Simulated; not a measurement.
Take KTaO₃ in the cubic perovskite structure (space group Pm-3m, No. 221; a = 3.9520 Å) as the base. Axes: x, y, z lie along the cube axes.

Method: LDA, PAW, cutoff 420 eV, spin-orbit coupling left out.

Before the change:

| Quantity | Value |
|---|---|
| Band gap | 2.13 eV |

One thing is altered: biaxial strain +2.40 %, plane normal [001], relaxed out of plane (Cartesian); in-plane vectors clamped, the third vector free; the atoms stay at their ideal sites by symmetry (non-polar P4/mmm), so no polar distortion could form.

Task: What happens to the in-plane stress, energy relative to the base, band gap and ratio −ε⊥/ε∥?

Result: The mean in-plane stress (compression positive) amounts to -11.4 GPa; the energy rises by 22 meV/atom; the band gap shrinks by 0.14 eV (2.13 eV → 1.99 eV); the ratio −ε⊥/ε∥ comes out as 0.32.

With Ta present, leaving out spin-orbit coupling can change the band edges. Whether these cells are dynamically stable was not tested.
